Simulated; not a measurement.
A structure of polar orthorhombic HfO2 (1 0 0) on alpha cristobalite (0 0 1), 1 Si on Hf sites at each interface (film strained to the substrate, faces as cut) off equilibrium:

```xyz
60
Lattice="5.0831 0.0000 0.0374 0.0000 5.0831 -0.0615 2.3553 0.8823 33.0090" Properties=species:S:1:pos:R:3 pbc="T T T"
Si     1.0021     1.0336     5.2453
Si     4.6846     3.9733     2.1519
Si     3.5564     1.4035     3.4884
Si     1.4032     3.6096     6.9718
O      1.3399     2.0603     6.4657
O      2.0320     1.2377     4.0027
O      3.7391     2.8591     2.8131
O      4.5626     1.2798     4.7644
O      1.0344     3.7876     1.6321
O      1.0874     4.5806     5.7061
O      2.8877     3.9746     7.5204
O      3.9072     0.2887     2.3609
Si     0.9427     1.3907    12.5705
Si     3.9132     4.0993     8.7766
Si     3.5290     1.6108    10.6882
Si     1.4042     3.9897    14.2545
O      1.1320     2.4542    13.8088
O      2.1138     1.4398    11.4519
O      3.5177     3.0091     9.8906
O      4.6433     1.6961    11.8457
O      5.4183     3.8520     8.2138
O      0.8313     4.9672    13.1024
O      2.9466     4.3321    14.6872
O      3.8119     0.4578     9.5771
Hf     2.1246     2.7536    18.6748
Hf     4.6649     2.9780    20.7411
Hf     4.7096     0.3924    17.8484
Si     2.4839    -0.0057    16.2387
O      6.3427     1.7757    20.3919
O      3.8396     1.6749    19.1535
O      3.6132     1.1812    16.3564
O      6.4715     1.2744    17.5272
O      3.0300     4.1009    17.4279
O      5.9622     4.5218    15.8417
O      5.5001     3.9156    18.9643
O      2.9431     4.0372    20.3190
Hf     2.1147     3.0256    24.4507
Hf     4.6516     3.0769    26.5028
Hf     4.6600     5.5749    23.6075
Hf     2.1470     5.4965    21.5276
O      6.3717     1.9338    26.1859
O      3.8218     1.9127    24.8688
O      3.8127     1.5906    21.9984
O      6.3610     1.6037    23.2720
O      2.9600     4.4233    23.2158
O      5.4954     4.4035    21.9374
O      5.4983     4.1622    24.8275
O      2.9554     4.2097    26.1073
Hf     7.2410     3.0842    30.4989
Si     4.6934     3.1257    31.5579
Hf     4.6635     5.6145    29.2807
Hf     2.1295     5.6278    27.3548
O      6.0249     2.4437    32.1218
O      3.9141     1.9140    30.6276
O      3.8420     1.6648    27.7410
O      6.4220     1.6437    29.1570
O      2.9483     4.4652    29.0553
O      5.5026     4.5072    27.6758
O      5.4849     4.2175    30.5025
O      3.3466     3.9101    31.9294
```

Calculation: PBE (plane waves to 420 eV, PAW). Spin–orbit coupling is left out; the runs are not spin-polarised. Its k-point mesh 5×5×1, Fermi–Dirac width 0.05 eV.

Task: What forces act on the atoms (eV/Å, in the order given), and what is the pressure?

Result: 
```
atom      Fx      Fy      Fz
----  ------  ------  ------
Si1    0.093   0.121  -0.184
Si2    0.162  -0.049   0.115
Si3    0.009  -0.088  -0.122
Si4   -0.063   0.110   0.070
O5     0.005   0.090   0.107
O6    -0.098   0.041   0.191
O7    -0.165   0.135   0.010
O8     0.060  -0.027   0.110
O9     0.041   0.008   0.028
O10   -0.022  -0.031   0.017
O11    0.000   0.045  -0.060
O12    0.000   0.083  -0.011
Si13  -0.095   0.023  -0.099
Si14  -0.081  -0.040   0.102
Si15   0.014  -0.007  -0.059
Si16  -0.152   0.044   0.279
O17    0.098  -0.080  -0.047
O18   -0.084  -0.060   0.012
O19   -0.110   0.024   0.081
O20    0.053   0.044   0.076
O21    0.000   0.045   0.060
O22   -0.001  -0.064  -0.073
O23   -0.165   0.228   0.140
O24    0.013   0.039  -0.022
Hf25   0.017  -0.137  -0.088
Hf26   0.041  -0.092   0.108
Hf27   0.181   0.102   0.052
Si28  -0.020   0.183  -0.289
O29    0.013   0.004  -0.015
O30    0.040   0.010   0.045
O31    0.070  -0.256  -0.053
O32   -0.017   0.052  -0.038
O33    0.082   0.056  -0.118
O34   -0.057  -0.132  -0.048
O35    0.017  -0.045  -0.027
O36    0.110  -0.093  -0.116
Hf37   0.045  -0.022  -0.217
Hf38  -0.015  -0.018   0.074
Hf39  -0.013  -0.036   0.091
Hf40   0.046  -0.104  -0.226
O41   -0.095   0.049  -0.050
O42   -0.062   0.048   0.094
O43   -0.037  -0.056   0.045
O44   -0.055  -0.088  -0.055
O45    0.095   0.011  -0.055
O46    0.130   0.090   0.074
O47    0.076  -0.092   0.101
O48    0.093  -0.087  -0.036
Hf49  -0.008   0.085   0.312
Si50  -0.239  -0.019   0.052
Hf51  -0.052   0.008   0.112
Hf52   0.018  -0.053  -0.360
O53    0.057   0.129  -0.193
O54    0.105   0.132  -0.016
O55   -0.045  -0.051   0.104
O56    0.001  -0.079  -0.018
O57   -0.051   0.085  -0.112
O58    0.067   0.050   0.110
O59   -0.061  -0.171   0.086
O60    0.006  -0.097  -0.053
```

Pressure: 1.85 GPa.
